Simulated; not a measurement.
Starting geometry of a relaxation of a model of amorphous Si30N40Co, as a machine-learned potential (CHGNet) left it. It is a model cell: composition and starting density were chosen by hand, and all elements were melted together.

```yaml
crystal:
  lattice:
    - [9.28230, 0.00000, 0.00000]
    - [0.00000, 9.28230, 0.00000]
    - [0.00000, 0.00000, 9.28230]
  atoms:
    - { symbol: Si, position: [0.93730, 0.07755, 0.88907] }
    - { symbol: Si, position: [0.01750, 0.59274, 0.15438] }
    - { symbol: Si, position: [0.36430, 0.28191, 0.26309] }
    - { symbol: Si, position: [0.83663, 0.48314, 0.38346] }
    - { symbol: Si, position: [0.27838, 0.56931, 0.99644] }
    - { symbol: Si, position: [0.41747, 0.01858, 0.80429] }
    - { symbol: Si, position: [0.48464, 0.81550, 0.54310] }
    - { symbol: Si, position: [0.85987, 0.07674, 0.19209] }
    - { symbol: Si, position: [0.10428, 0.62283, 0.74229] }
    - { symbol: Si, position: [0.00547, 0.32074, 0.65683] }
    - { symbol: Si, position: [0.17438, 0.87535, 0.94802] }
    - { symbol: Si, position: [0.29431, 0.39654, 0.51907] }
    - { symbol: Si, position: [0.42700, 0.62362, 0.29257] }
    - { symbol: Si, position: [0.46805, 0.82206, 0.11866] }
    - { symbol: Si, position: [0.82062, 0.51824, 0.87953] }
    - { symbol: Si, position: [0.05639, 0.32038, 0.14288] }
    - { symbol: Si, position: [0.09474, 0.96378, 0.67318] }
    - { symbol: Si, position: [0.85836, 0.80162, 0.90299] }
    - { symbol: Si, position: [0.72894, 0.79366, 0.33715] }
    - { symbol: Si, position: [0.63089, 0.05862, 0.97672] }
    - { symbol: Si, position: [0.52218, 0.36581, 0.95162] }
    - { symbol: Si, position: [0.09805, 0.16034, 0.40498] }
    - { symbol: Si, position: [0.18373, 0.70214, 0.47977] }
    - { symbol: Si, position: [0.70817, 0.61488, 0.63848] }
    - { symbol: Si, position: [0.78498, 0.24972, 0.44667] }
    - { symbol: Si, position: [0.06146, 0.87707, 0.28847] }
    - { symbol: Si, position: [0.41497, 0.53552, 0.70428] }
    - { symbol: Si, position: [0.65664, 0.31604, 0.16190] }
    - { symbol: Si, position: [0.53916, 0.06141, 0.48357] }
    - { symbol: Si, position: [0.59861, 0.29435, 0.68529] }
    - { symbol: N, position: [0.59241, 0.71830, 0.22645] }
    - { symbol: N, position: [0.08830, 0.77317, 0.62641] }
    - { symbol: N, position: [0.80085, 0.68487, 0.77732] }
    - { symbol: N, position: [0.17145, 0.91658, 0.13488] }
    - { symbol: N, position: [0.43009, 0.13328, 0.35539] }
    - { symbol: N, position: [0.35751, 0.74497, 0.42425] }
    - { symbol: N, position: [0.62468, 0.89817, 0.44869] }
    - { symbol: N, position: [0.15180, 0.28404, 0.53846] }
    - { symbol: N, position: [0.68824, 0.12897, 0.13873] }
    - { symbol: N, position: [0.14261, 0.47214, 0.07085] }
    - { symbol: N, position: [0.00276, 0.46583, 0.78457] }
    - { symbol: N, position: [0.89533, 0.65607, 0.02208] }
    - { symbol: N, position: [0.91209, 0.15907, 0.35000] }
    - { symbol: N, position: [0.69445, 0.44725, 0.72918] }
    - { symbol: N, position: [0.88234, 0.37973, 0.52995] }
    - { symbol: N, position: [0.43973, 0.36803, 0.62698] }
    - { symbol: N, position: [0.77661, 0.97736, 0.90790] }
    - { symbol: N, position: [0.36359, 0.66577, 0.12364] }
    - { symbol: N, position: [0.96880, 0.16927, 0.05327] }
    - { symbol: N, position: [0.77610, 0.64634, 0.45553] }
    - { symbol: N, position: [0.69957, 0.41101, 0.00248] }
    - { symbol: N, position: [0.18181, 0.23328, 0.25015] }
    - { symbol: N, position: [0.01106, 0.90399, 0.86783] }
    - { symbol: N, position: [0.98718, 0.13947, 0.72033] }
    - { symbol: N, position: [0.08457, 0.69344, 0.31744] }
    - { symbol: N, position: [0.24117, 0.55633, 0.61254] }
    - { symbol: N, position: [0.53776, 0.18640, 0.84638] }
    - { symbol: N, position: [0.87283, 0.89391, 0.24939] }
    - { symbol: N, position: [0.47190, 0.31749, 0.11967] }
    - { symbol: N, position: [0.23885, 0.99809, 0.81413] }
    - { symbol: N, position: [0.52804, 0.67216, 0.65058] }
    - { symbol: N, position: [0.36175, 0.45240, 0.35299] }
    - { symbol: N, position: [0.11616, 0.98410, 0.45906] }
    - { symbol: N, position: [0.69192, 0.36892, 0.33345] }
    - { symbol: N, position: [0.40347, 0.48816, 0.88343] }
    - { symbol: N, position: [0.45212, 0.97695, 0.62981] }
    - { symbol: N, position: [0.94485, 0.44681, 0.23702] }
    - { symbol: N, position: [0.66563, 0.17289, 0.56306] }
    - { symbol: N, position: [0.49445, 0.93219, 0.96070] }
    - { symbol: N, position: [0.20091, 0.69578, 0.88780] }
    - { symbol: Co, position: [0.33784, 0.98914, 0.22775] }
```

Calculation: PBE, scalar-relativistic without spin-orbit coupling (plane waves to 420 eV, PAW). Sampling: the zone centre alone; Fermi-Dirac width 0.01 eV; collinear spin, started from moments on atoms; no Hubbard U, moments started parallel, and no other order was tried (at the end a net moment of 1.0 μB). The cell is held.

Neighbours within Si-Si 2.60 Å, Si-N 2.20 Å, Si-Co 2.61 Å, N-N 1.70 Å, N-Co 2.36 Å, Co-Co 2.77 Å count as bonded. Two cations that share two anions don't count as bonded, nor two that share one unless they lie closer than Si-Si 2.38 Å, Si-Co 2.54 Å, Co-Co 2.70 Å.

**Question.** What does the relaxation do?

**Answer.** The energy falls by 11 meV/atom in 9 steps, and the largest force component goes from 0.93 to 0.013 eV/Å. The run converged. Stress components of up to 4.4 GPa stay. Mean coordination at one set of cut-offs (metal atoms count anions alone where O, N, F or Cl are present): Si 4.07 to 4.07, N 3.08 to 3.10, Co 2.00 to 3.00.

**Question.** Which 12 atoms move most, and how (Å, apart from the cell's own change and a common shift)?

**Answer.** 
```tsv
atom	dx	dy	dz
Co71	-0.22	0.23	-0.03
Si14	-0.15	0.14	0.14
N34	-0.15	0.00	-0.07
N47	0.00	-0.01	0.16
N52	0.07	-0.10	-0.05
N48	-0.09	0.06	0.04
N53	-0.05	-0.01	-0.10
N42	0.11	0.01	0.02
N33	-0.07	-0.02	0.08
N43	0.06	0.02	-0.08
N69	-0.06	0.05	0.04
Si2	0.08	-0.01	0.03
```
